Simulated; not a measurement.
The starting structures come from a database of crystals and need not be the phases stable at ambient conditions.

## Evanescent states of Te$_{2}$W (P6_3/mmc, 6 atoms a cell, 24.3 Å³ an atom) along the normal of (001)

All values below come from PBEsol (plane waves, PAW).

No gap correction and no spin-orbit coupling; mid-gap is the computed energy nearest the middle.

Energies count from the valence-band top; κ is the least over a 12×12 mesh across the current.

| E (eV) | κ (1/Å) | where |
|---|---|---|
| 0.03 | 0.058 | off Γ |
| 0.09 | 0.095 | off Γ |
| 0.15 | 0.115 | off Γ |
| 0.21 | 0.129 | off Γ |
| 0.27 | 0.138 | off Γ |
| 0.33 | 0.143 | off Γ |
| 0.39 | 0.146 | off Γ |
| 0.45 | 0.147 | off Γ |
| 0.51 | 0.140 | off Γ |
| 0.57 | 0.127 | off Γ |
| 0.63 | 0.107 | off Γ |
| 0.69 | 0.078 | off Γ |
| 0.75 | 0.019 | off Γ |

Q: How thick must the barrier be to attenuate the transmission by 10^8 when the electrodes' Fermi level lies at 0.03 eV, and what attenuation does that film give at 0.57 eV?

A: d = 8 ln 10 / (2 × 0.058) = 158.8 Å. At 0.57 eV it gives 8 × 0.127/0.058 = 17.5 decades.
